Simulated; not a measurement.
tetragonal MoSi2 (1 1 0) on silicon (0 0 1), P on 6 of 6 substrate sites at each interface (film strained to the substrate, started from cuts of the bulks and a machine-learned relaxation)

A periodic stack without vacuum, tetragonal MoSi2 (1 1 0) on silicon (0 0 1), P on 6 of 6 substrate sites at each interface (film strained to the substrate, started from cuts of the bulks and a machine-learned relaxation): substrate slab Si60P12, film Mo20Si40, surface cells [[2, 0], [2, 3]] and [[2, 1], [-1, 2]], film strained by -1.7 and +2.0 %, outermost planes Si/Si and MoSi/MoSi as cut, which need not be the usual terminations and can put a slab off its formula.

The start was prepared with a machine-learned potential, and the result is one local minimum, with the in-plane cell held and forces under 0.04 eV/Å; the film can end far from its bulk form.

Computed with PBE (plane waves to 420 eV, PAW). No spin–orbit coupling; the runs are not spin-polarised; PBE gaps are too small against experiment. Its k-point mesh 4×3×1, Fermi–Dirac width 0.05 eV.

The interface area is 89.8 Å², the period comes out as 25.71 Å and the gaps between the outermost planes at the two interfaces is 1.55 and 1.57 Å. The Mo–P contacts across the interfaces within 1.22 times the sum of covalent radii is 14, mean 2.57 Å. The P–Si contacts across the interfaces within 1.22 times the sum of covalent radii is 11, mean 2.38 Å, the hole barrier (PBE) is 0.52 eV and the electron barrier (PBE) is 0.09 eV.

```yaml
crystal:
  lattice:
    - [7.73456, -0.00012, 0.14435]
    - [-3.86741, 11.60367, -0.05252]
    - [3.38902, 0.36668, 25.77736]
  atoms:
    - { symbol: Si, position: [0.00985, 0.00260, 0.08938] }
    - { symbol: Si, position: [0.51472, 0.00083, 0.08708] }
    - { symbol: Si, position: [0.15345, 0.34691, 0.08688] }
    - { symbol: Si, position: [0.64352, 0.32750, 0.08851] }
    - { symbol: Si, position: [0.33078, 0.68729, 0.09209] }
    - { symbol: Si, position: [0.81917, 0.67216, 0.08757] }
    - { symbol: P, position: [0.26357, 0.95971, 0.04524] }
    - { symbol: P, position: [0.81731, 0.00862, 0.03033] }
    - { symbol: P, position: [0.41953, 0.32836, 0.03978] }
    - { symbol: P, position: [0.91868, 0.32935, 0.03771] }
    - { symbol: P, position: [0.60880, 0.70217, 0.03887] }
    - { symbol: P, position: [0.11637, 0.70388, 0.04367] }
    - { symbol: Si, position: [0.77813, 0.16732, 0.19371] }
    - { symbol: Si, position: [0.27316, 0.16751, 0.19355] }
    - { symbol: Si, position: [0.93933, 0.50329, 0.19292] }
    - { symbol: Si, position: [0.44169, 0.50201, 0.19300] }
    - { symbol: Si, position: [0.10966, 0.83850, 0.19523] }
    - { symbol: Si, position: [0.61349, 0.83604, 0.19914] }
    - { symbol: Si, position: [0.05597, 0.17450, 0.13902] }
    - { symbol: Si, position: [0.54968, 0.16351, 0.14181] }
    - { symbol: Si, position: [0.22008, 0.51029, 0.14014] }
    - { symbol: Si, position: [0.71503, 0.49935, 0.13846] }
    - { symbol: Si, position: [0.39746, 0.84409, 0.14677] }
    - { symbol: Si, position: [0.88040, 0.83516, 0.14283] }
    - { symbol: Si, position: [0.88642, 0.00097, 0.30310] }
    - { symbol: Si, position: [0.38721, 0.00171, 0.30033] }
    - { symbol: Si, position: [0.05500, 0.33081, 0.29997] }
    - { symbol: Si, position: [0.55399, 0.33129, 0.29993] }
    - { symbol: Si, position: [0.21864, 0.66356, 0.29995] }
    - { symbol: Si, position: [0.72014, 0.66424, 0.30179] }
    - { symbol: Si, position: [0.15973, 0.00238, 0.24856] }
    - { symbol: Si, position: [0.66807, 0.00368, 0.24946] }
    - { symbol: Si, position: [0.33200, 0.33297, 0.24632] }
    - { symbol: Si, position: [0.83270, 0.33374, 0.24643] }
    - { symbol: Si, position: [0.49789, 0.66376, 0.24852] }
    - { symbol: Si, position: [0.99587, 0.66704, 0.24707] }
    - { symbol: Si, position: [0.66444, 0.16242, 0.40858] }
    - { symbol: Si, position: [0.16596, 0.16271, 0.40931] }
    - { symbol: Si, position: [0.83284, 0.49072, 0.40617] }
    - { symbol: Si, position: [0.33087, 0.49442, 0.40732] }
    - { symbol: Si, position: [0.00306, 0.82992, 0.40522] }
    - { symbol: Si, position: [0.49368, 0.82908, 0.40619] }
    - { symbol: Si, position: [0.94394, 0.16561, 0.35590] }
    - { symbol: Si, position: [0.44231, 0.16453, 0.35487] }
    - { symbol: Si, position: [0.11041, 0.49514, 0.35315] }
    - { symbol: Si, position: [0.60873, 0.49436, 0.35416] }
    - { symbol: Si, position: [0.27707, 0.83118, 0.35149] }
    - { symbol: Si, position: [0.77394, 0.83047, 0.35446] }
    - { symbol: Si, position: [0.77291, 0.98327, 0.51306] }
    - { symbol: Si, position: [0.27793, 0.99403, 0.51570] }
    - { symbol: Si, position: [0.93692, 0.32011, 0.51676] }
    - { symbol: Si, position: [0.44385, 0.33122, 0.51518] }
    - { symbol: Si, position: [0.10506, 0.65459, 0.51171] }
    - { symbol: Si, position: [0.62688, 0.66423, 0.50768] }
    - { symbol: Si, position: [0.05569, 0.99041, 0.46106] }
    - { symbol: Si, position: [0.55148, 0.99164, 0.46073] }
    - { symbol: Si, position: [0.21816, 0.32827, 0.46248] }
    - { symbol: Si, position: [0.71961, 0.32661, 0.46234] }
    - { symbol: Si, position: [0.38897, 0.66170, 0.45942] }
    - { symbol: Si, position: [0.89672, 0.65931, 0.45554] }
    - { symbol: P, position: [0.53980, 0.14371, 0.61523] }
    - { symbol: P, position: [0.03709, 0.14404, 0.61680] }
    - { symbol: P, position: [0.72709, 0.51655, 0.61628] }
    - { symbol: P, position: [0.24279, 0.52106, 0.61143] }
    - { symbol: P, position: [0.92704, 0.82036, 0.62417] }
    - { symbol: P, position: [0.38405, 0.76740, 0.60943] }
    - { symbol: Si, position: [0.81326, 0.14402, 0.56629] }
    - { symbol: Si, position: [0.32136, 0.16344, 0.56786] }
    - { symbol: Si, position: [0.98844, 0.48937, 0.56779] }
    - { symbol: Si, position: [0.50457, 0.50481, 0.56301] }
    - { symbol: Si, position: [0.18017, 0.81791, 0.56517] }
    - { symbol: Si, position: [0.67981, 0.81593, 0.56773] }
    - { symbol: Mo, position: [0.62588, 0.23056, 0.69868] }
    - { symbol: Mo, position: [0.82900, 0.64173, 0.69277] }
    - { symbol: Mo, position: [0.01664, 0.01604, 0.69205] }
    - { symbol: Mo, position: [0.22679, 0.43722, 0.69727] }
    - { symbol: Mo, position: [0.41511, 0.82426, 0.69905] }
    - { symbol: Mo, position: [0.47839, 0.02605, 0.78150] }
    - { symbol: Mo, position: [0.68090, 0.42860, 0.78272] }
    - { symbol: Mo, position: [0.87731, 0.82609, 0.78376] }
    - { symbol: Mo, position: [0.08000, 0.22630, 0.78183] }
    - { symbol: Mo, position: [0.27725, 0.62484, 0.78508] }
    - { symbol: Mo, position: [0.33237, 0.82363, 0.87166] }
    - { symbol: Mo, position: [0.53369, 0.22320, 0.87070] }
    - { symbol: Mo, position: [0.73353, 0.62462, 0.87288] }
    - { symbol: Mo, position: [0.93289, 0.02379, 0.87030] }
    - { symbol: Mo, position: [0.13208, 0.42128, 0.87297] }
    - { symbol: Mo, position: [0.19118, 0.62692, 0.95822] }
    - { symbol: Mo, position: [0.38341, 0.01780, 0.95530] }
    - { symbol: Mo, position: [0.59132, 0.41970, 0.95573] }
    - { symbol: Mo, position: [0.78984, 0.83419, 0.96304] }
    - { symbol: Mo, position: [0.97736, 0.20762, 0.96179] }
    - { symbol: Si, position: [0.96768, 0.24332, 0.68944] }
    - { symbol: Si, position: [0.15092, 0.63003, 0.69715] }
    - { symbol: Si, position: [0.36250, 0.02247, 0.68451] }
    - { symbol: Si, position: [0.55295, 0.41765, 0.68925] }
    - { symbol: Si, position: [0.73422, 0.82976, 0.70202] }
    - { symbol: Si, position: [0.88857, 0.42698, 0.69539] }
    - { symbol: Si, position: [0.09504, 0.82974, 0.69998] }
    - { symbol: Si, position: [0.29357, 0.23032, 0.69614] }
    - { symbol: Si, position: [0.49001, 0.63052, 0.69802] }
    - { symbol: Si, position: [0.68682, 0.02690, 0.69475] }
    - { symbol: Si, position: [0.81793, 0.02731, 0.77976] }
    - { symbol: Si, position: [0.01525, 0.42660, 0.78252] }
    - { symbol: Si, position: [0.21271, 0.82633, 0.78468] }
    - { symbol: Si, position: [0.41499, 0.22665, 0.78239] }
    - { symbol: Si, position: [0.61620, 0.62593, 0.78236] }
    - { symbol: Si, position: [0.74635, 0.22589, 0.78352] }
    - { symbol: Si, position: [0.94175, 0.62639, 0.78402] }
    - { symbol: Si, position: [0.14573, 0.02726, 0.77969] }
    - { symbol: Si, position: [0.34654, 0.42764, 0.78372] }
    - { symbol: Si, position: [0.53938, 0.82538, 0.78689] }
    - { symbol: Si, position: [0.66887, 0.82296, 0.87413] }
    - { symbol: Si, position: [0.86946, 0.22376, 0.87317] }
    - { symbol: Si, position: [0.06740, 0.62337, 0.87336] }
    - { symbol: Si, position: [0.26915, 0.02412, 0.86939] }
    - { symbol: Si, position: [0.46935, 0.42313, 0.87198] }
    - { symbol: Si, position: [0.59841, 0.02375, 0.86693] }
    - { symbol: Si, position: [0.80078, 0.42216, 0.87108] }
    - { symbol: Si, position: [0.99511, 0.82367, 0.87307] }
    - { symbol: Si, position: [0.19799, 0.22349, 0.87295] }
    - { symbol: Si, position: [0.40066, 0.62413, 0.87246] }
    - { symbol: Si, position: [0.50850, 0.60614, 0.96631] }
    - { symbol: Si, position: [0.70553, 0.02241, 0.95194] }
    - { symbol: Si, position: [0.92382, 0.43223, 0.96492] }
    - { symbol: Si, position: [0.11459, 0.82138, 0.96069] }
    - { symbol: Si, position: [0.31631, 0.21437, 0.96939] }
    - { symbol: Si, position: [0.45580, 0.82268, 0.95829] }
    - { symbol: Si, position: [0.65011, 0.21804, 0.95804] }
    - { symbol: Si, position: [0.85104, 0.61650, 0.96020] }
    - { symbol: Si, position: [0.06455, 0.02253, 0.95416] }
    - { symbol: Si, position: [0.25667, 0.41949, 0.95831] }
```
